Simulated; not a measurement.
Surface energy of the (311) surface of fcc Pd in its 1x1 cell, outermost plane spacing 1.19 Å in the ideal cut, worked from total energies, which count from the potentials' own zero.

Method: RPBE, at the PBE geometry (plane waves to 420 eV, PAW).

Set-up: 9 atoms, 9.5 Å thick at the start (thin: gaps and levels are the slab's own); mesh 14x8x1; 0.1 eV smearing; dipole correction on; single point; on the structure that PBE left under its start's symmetry; no spin, no spin-orbit, no U.

| quantity | value |
|---|---|
| slab, Pd9 | -62822.9844 eV |
| bulk cell, Pd, on the slab's in-plane mesh | -6980.5698 eV |
| area of one face | 12.896 Å² |

**Question.** What surface energy follows, as the mean over the slab's two faces?

**Answer.** the slab holds N = 9 bulk cells, so E(slab) − N·E(bulk) = 2.144 eV. Divided by 2A = 25.79 Å² this is 83.1 meV/Å², and with 1 eV/Å² = 16.02 J/m², γ = 1.33 J/m².
